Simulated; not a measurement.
Start from AgBr in the rock salt structure (space group Fm-3m, No. 225; a = 5.785 Å).

All numbers come from r2SCAN/PAW, no spin-orbit coupling.

Base values:

- Valley order = Γ 1.29 eV; X along ⟨100⟩ 2.24 eV
- Width of the top valence band = 2.21 eV
- Pressure = 0.00 GPa

Modification: an isotropic linear strain of −0.93 %; the atoms relax in the strained cell.

**Question.** How does this affect the valley order?

**Answer.** The valley order (the lowest conduction-band minima on the path, energy above the VBM, named in the base's zone) becomes Γ 1.29 eV; X along ⟨100⟩ 2.18 eV (base: Γ 1.29 eV; X along ⟨100⟩ 2.24 eV).

**Question.** What does the calculation give for the width of the top valence band after the change?

**Answer.** The width of the top valence band grows by 0.07 eV, from 2.21 eV to 2.28 eV.

**Question.** Estimate the effect on the pressure.

**Answer.** The pressure goes from zero to 1.37 GPa.

**Question.** Predict the new mean gap deformation potential ΔEg/Δln V.

**Answer.** The mean gap deformation potential ΔEg/Δln V comes out as 0.0 eV.

**Question.** Estimate the effect on the energy relative to the base.

**Answer.** The energy increases by 2.8 meV/atom.

Stability against distortions was not tested.
